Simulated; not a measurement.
# AlP (I-4m2): band-edge transport data

Data:

```
AlP
1.0
    0.00000     2.78048     2.69819
    2.78048     0.00000     2.69819
    2.78048     2.78048     0.00000
Al P
1 1
Direct
  0.00000   0.00000   0.00000
  0.75000   0.75000   0.75000
```

Computed with r2SCAN with spin-orbit coupling, rigid bands (plane waves, PAW). Condition of this run: biaxial stress xx = yy = -2 GPa (compression positive) (the target of the relaxation). Geometry: cell and atoms relaxed with r2SCAN, then loaded as said.

- band gap: 1.75 eV
- electron conductivity mass (300 K, dilute): 0.28 (x), 0.28 (y), 0.79 (z) mₑ
- hole conductivity mass (300 K, dilute): 0.66 (x), 0.66 (y), 0.52 (z) mₑ
- effective density of states N_c (300 K): 6.2e18 cm⁻³
- effective density of states N_v (300 K): 1.3e19 cm⁻³
- density-of-states mass, electrons: 0.39 mₑ
- density-of-states mass, holes: 0.65 mₑ
- Seebeck coefficient, n-type 1e19 cm⁻³, 300 K: -188 μV/K
- best n-type power factor at 300 K for τ = 10 fs (best axis; densities from 1e16 to 1e21 cm⁻³ tried, whether or not they can be reached): 6.8 μW/(cm·K²) at 3e20 cm⁻³
- Seebeck coefficient, p-type 1e19 cm⁻³, 300 K: 309 μV/K

Rigid bands; masses and Seebeck coefficients take one relaxation time τ for all states and one kind of carrier; polarons and phonon drag are left out.
